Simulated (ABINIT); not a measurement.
```
CELL_PARAMETERS angstrom
      4.13085     0.00000     0.00000
     -2.06542     3.57742     0.00000
      0.00000     0.00000     4.68414
ATOMIC_POSITIONS crystal
  Ca 0.00000 0.00000 0.01059
  Al 0.66667 0.33333 0.45711
  Si 0.33333 0.66667 0.56589
  H  0.66667 0.33333 0.08378
```

Computed with PBEsol, norm-conserving pseudopotentials (PseudoDojo nc-sr-04 PBEsol standard) (plane waves; ABINIT 10.0.3).

The set-up and first iterations of an ABINIT log for CaAlSiH (P3m1, 4 atoms in the cell):

```
 Symmetries : space group P3 m 1 (#156); Bravais hP (primitive hexag.)

 -outvars: echo values of preprocessed input variables --------
            acell      7.8061751191E+00  7.8061751191E+00  8.8517322808E+00 Bohr
             ecut      3.60143389E+01 Hartree
           enunit           2
              ixc     -116133
         kptrlatt        4    0    0      0    4    0      0    0    3
          kptrlen      2.65551968E+01
            natom           4
            nband          14
           nbdbuf           2
            ngfft          45      45      48
             nkpt           9
            nstep          50
             nsym           6
           ntypat           4
           occopt           3
            rprim      1.0000000000E+00  1.3000000000E-09  0.0000000000E+00
                      -5.0000000110E-01  8.6602540310E-01  0.0000000000E+00
                       0.0000000000E+00  0.0000000000E+00  1.0000000000E+00
   [... lines left out ...]
                       6.6666666667E-01  3.3333333333E-01  8.3780000366E-02
            znucl       20.00000   13.00000   14.00000    1.00000

== DATASET  1 ==================================================================

 Real(R)+Recip(G) space primitive vectors, cartesian coordinates (Bohr,Bohr^-1):
 R(1)=  7.8061751  0.0000000  0.0000000  G(1)=  0.1281037  0.0739607  0.0000000
 R(2)= -3.9030876  6.7603460  0.0000000  G(2)= -0.0000000  0.1479214  0.0000000
 R(3)=  0.0000000  0.0000000  8.8517323  G(3)=  0.0000000  0.0000000  0.1129722
 Unit cell volume ucvol=  4.6712755E+02 bohr^3
 Angles (23,13,12)=  9.00000000E+01  9.00000000E+01  1.20000000E+02 degrees

 getcut: wavevector=  0.0000  0.0000  0.0000  ngfft=  45  45  48
         ecut(hartree)=     36.014   => boxcut(ratio)=   2.00729

12 -116133 2 -1 1746                          pspcod,pspxc,lmax,lloc,mmax
     nproj     2     2     2

12 -116133 2 -1 1876                          pspcod,pspxc,lmax,lloc,mmax
     nproj     2     2     2

12 -116133 2 -1 1510                          pspcod,pspxc,lmax,lloc,mmax
     nproj     2     2     2

12 -116133 1 -1 1180                          pspcod,pspxc,lmax,lloc,mmax
     nproj     2     1     0

   3.84597040E+02                                ecore*ucvol(ha*bohr**3)

_setup2: Arith. and geom. avg. npw (full set) are    4824.354    4824.336
--- !BeginCycle
solver: {iscf: 7, nstep: 50, nline: 4, wfoptalg: 0, }
tolerances: {tolwfr: 1.00E-16, }
...

     iter   Etot(hartree)      deltaE(h)  residm     vres2
 ETOT  1  -45.788435244352    -4.579E+01 2.378E-02 1.058E+02
 ETOT  2  -45.826163105071    -3.773E-02 1.992E-03 1.263E+01
 ETOT  3  -45.827312172147    -1.149E-03 6.513E-04 4.477E-01
 ETOT  4  -45.827347350038    -3.518E-05 3.281E-04 4.112E-02
 ETOT  5  -45.827351031171    -3.681E-06 1.297E-04 2.235E-03
```

Q: How does the run end?

A: The run ended unconverged after 50 iterations. Only the very tight limit on the wavefunction residual (tolwfr, 1e-16) was narrowly missed, at 1.382E-16. The total energy had long settled, so the energy, forces and stress printed at the end are usable for this cell and these settings. The log goes on:

```
   [... 41 lines left out ...]
 ETOT 47  -45.827351525113     1.066E-13 1.126E-15 2.369E-18
 ETOT 48  -45.827351525113     8.527E-14 4.927E-16 2.368E-18
 ETOT 49  -45.827351525113    -4.974E-14 3.158E-16 2.830E-18
 ETOT 50  -45.827351525113     1.990E-13 1.382E-16 2.637E-18

 Cartesian components of stress tensor (hartree/bohr^3)
  sigma(1 1)=  3.28064422E-05  sigma(3 2)=  0.00000000E+00
  sigma(2 2)=  3.28064423E-05  sigma(3 1)=  0.00000000E+00
  sigma(3 3)=  6.39628238E-05  sigma(2 1)= -5.35534863E-14
 scprqt:  WARNING -
  nstep=   50 was not enough SCF cycles to converge;
  maximum residual=  1.382E-16 exceeds tolwfr=  1.000E-16

 ----iterations are completed or convergence reached----

 reduced coordinates (array xred) for    4 atoms
       0.000000000000      0.000000000000      0.010594000048
       0.666666666667      0.333333333333      0.457110001986
       0.333333333333      0.666666666667      0.565890002461
       0.666666666667      0.333333333333      0.083780000366
 cartesian forces (eV/Angstrom) at end:
    1     -0.00000000000000     0.00000000000000    -0.12656128468026
    2      0.00000000000000    -0.00000000000000     0.21958435514259
    3     -0.00000000000000    -0.00000000000000     0.01167878214029
    4     -0.00000000000000     0.00000000000000    -0.10470185260261
 frms,max,avg= 7.9232737E-02 2.1958436E-01   0.000E+00  0.000E+00  4.984E-07 e/A
 length scales=  7.806175119100  7.806175119100  8.851732280800 bohr
   [... lines left out ...]
 Fermi (or HOMO) energy (hartree) =   0.20772   Average Vxc (hartree)=  -0.34762
 Fermi (or HOMO) energy (eV) =   5.65235   Average Vxc (eV)=  -9.45923
   [... lines left out ...]
internal            : -4.58273515251126E+01
'-kT*entropy'       :  2.82235908706744E-16
total_energy        : -4.58273515251126E+01
total_energy_eV     : -1.24702565363700E+03
band_energy         : -5.70404552285844E+00
...

-Cartesian components of stress tensor (GPa)         [Pressure= -1.2707E+00 GPa]
- sigma(1 1)=  9.65198690E-01  sigma(3 2)=  0.00000000E+00
- sigma(2 2)=  9.65198694E-01  sigma(3 1)=  0.00000000E+00
- sigma(3 3)=  1.88185093E+00  sigma(2 1)= -1.57559770E-09

 Calculation completed.
```

The starting cell comes from a database of computed structures (which also holds hypothetical and non-ambient phases and stackings), without a prior relaxation at this level. Its lattice was rescaled by up to half a per cent. One atom was moved a little off its site on purpose.

The run was DFT, PBEsol, plane waves, norm-conserving pseudopotentials (PseudoDojo nc-sr-04 PBEsol standard). Main settings of its input:

* **pseudos**: [Ca.upf, Al.upf, Si.upf, H.upf]
* **ecut**: 980 eV
* **occopt**: 3
* **tsmear**: 0.00036749 Ha
* **ngkpt**: 4 4 3
* **nshiftk**: 1
* **shiftk**: 0 0 0
* **potentials**: PseudoDojo nc-sr-04 PBEsol standard
* **nband**: 14
* **kptopt**: 1
* **nstep**: 50
* **tolwfr**: 1e-16 Ha2
